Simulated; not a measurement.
Take K in the bcc (W type) structure (space group Im-3m, No. 229; a = 5.288 Å; relaxed with 0.1 eV smearing) as the base. Axes: x, y, z lie along the cube axes.

Level of theory: PBE (PAW, no spin-orbit coupling).

Strains are applied to the cell and any free atomic positions relax; under biaxial strain the out-of-plane vector relaxes too.

One change was made to it. Results:

| quantity | base | after |
|---|---|---|
| volume per atom | 73.94 Å³ | 75.11 Å³ |
| energy relative to the base (free energy F) | 0 meV/atom | +0.9 meV/atom |

### Question
Name the change that was made.
A) biaxial strain +2.00 %, plane normal [001], relaxed out of plane
B) biaxial strain −1.00 %, plane normal [001], relaxed out of plane
C) biaxial strain −3.00 %, plane normal [001], relaxed out of plane
D) biaxial strain +3.00 %, plane normal [001], relaxed out of plane
E) biaxial strain +1.50 %, plane normal [001], relaxed out of plane

### Answer
D, biaxial strain +3.00 %, plane normal [001], relaxed out of plane. For comparison, the volume per atom in the other runs: biaxial strain +1.50 %, plane normal [001], relaxed out of plane gives 74.40 Å³; biaxial strain −3.00 %, plane normal [001], relaxed out of plane gives 73.72 Å³; biaxial strain +2.00 %, plane normal [001], relaxed out of plane gives 74.62 Å³; biaxial strain −1.00 %, plane normal [001], relaxed out of plane gives 73.76 Å³.

Stability against distortions was not tested.
